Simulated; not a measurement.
The reference is PbI$_{2}$ in the CdI2 type structure (space group P-3m1, No. 164).

```
PbI2
1.0
    4.56033     0.00000     0.00000
   -2.28016     3.94936     0.00000
    0.00000     0.00000     7.05571
Pb I
1 2
Direct
  0.00000   0.00000   0.00000
  0.33333   0.66667   0.26664
  0.66667   0.33333   0.73336
```

Method: r2SCAN+rVV10, no spin-orbit coupling, earlier PAW set.

Base values:

| Property | Result |
|---|---|
| Gap character | direct at A |

Now apply this change: the cell is scaled by 1.0184 in all directions; the atoms relax in the strained cell.

Question: What does the calculation give for the gap character after the change?

Answer: The gap character remains direct at A.

Question: How does this affect the largest internal atomic displacement?

Answer: The largest internal atomic displacement amounts to 0.066 Å.

Spin-orbit coupling, missing from the scalar runs, can matter with I and Pb. No phonon test of stability was made.
